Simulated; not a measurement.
Surface energy of the (210) surface of fcc Pb in its 1x1 cell, outermost plane spacing 1.13 Å in the ideal cut, worked from total energies, which count from the potentials' own zero.

The numbers are results of PBE (plane waves to 420 eV, PAW), not measurements.

Model: 10-atom slab, 10.1 Å thick at the start (thin: gaps and levels are the slab's own), 8x7x1 mesh, Fermi-Dirac 0.1 eV, dipole correction, all atoms relaxed; held to the part of the start's symmetry that mesh and held atoms allow; no spin, no spin-orbit, no U.

| quantity | value |
|---|---|
| slab, Pb10 | -119062.8742 eV |
| bulk cell, Pb, on the slab's in-plane mesh | -11906.4153 eV |
| area of one face | 28.385 Å² |

Problem. What surface energy follows, as the mean over the slab's two faces?

Solution. the slab holds N = 10 bulk cells, so E(slab) − N·E(bulk) = 1.279 eV. Divided by 2A = 56.77 Å² this is 22.5 meV/Å², and with 1 eV/Å² = 16.02 J/m², γ = 0.36 J/m².
